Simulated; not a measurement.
**Worked sum: formation energy of AgAu (P4/mmm) from the elements**

We look at the formation energy of AgAu (P4/mmm) from the elements. Reaction: Au (fcc) + Ag (fcc) → AgAu (P4/mmm). Negative: the products are lower in energy. The value is per atom of the solid.

AgAu (P4/mmm), 2 atoms in the cell, strained: lattice held at the given values; this is a structure built by hand that this text hasn't matched to a measured one. Conventional cell: a = 3.0012 Å, b = 3.0012 Å, c = 3.9337 Å, α = 90.00°, β = 90.00°, γ = 90.00°.

The program with PAW potentials; structures come from PBE relaxations, nuclei static, no net charge. The program runs with its default PAW set. Other levels take these structures. The lattices are those relaxed with PBE or held as stated, so at other levels the solids can be strained, which adds to the spread. A dispersion term (D3(BJ), or D4 for r2SCAN) was computed beside these levels and is taken off wherever the name lacks it. Spin-orbit coupling is left out.

Total energies of the cells in eV, at zero smearing width. They compare only within one column; the weights balance every element.

```tsv
cell	atoms	weight	PBE	PBEsol
AgAu (P4/mmm)	2	+1	-20739.98119	-20529.40538
Au (fcc)	1	−1	-13149.32848	-13007.07419
Ag (fcc)	1	−1	-7590.55433	-7522.22165
```

PBE: (-20739.98119) − (-13149.32848) − (-7590.55433) = -0.098 eV; dividing by 2 atoms gives -0.05 eV/atom.

PBEsol: (-20529.40538) − (-13007.07419) − (-7522.22165) = -0.110 eV; dividing by 2 atoms gives -0.05 eV/atom.

What follows from the PBE value: A formula unit of AgAu has 2 atoms, so it forms with -0.0492 × 2 = -0.098 eV, or -9.5 kJ/mol at 96.485 kJ/mol per eV.
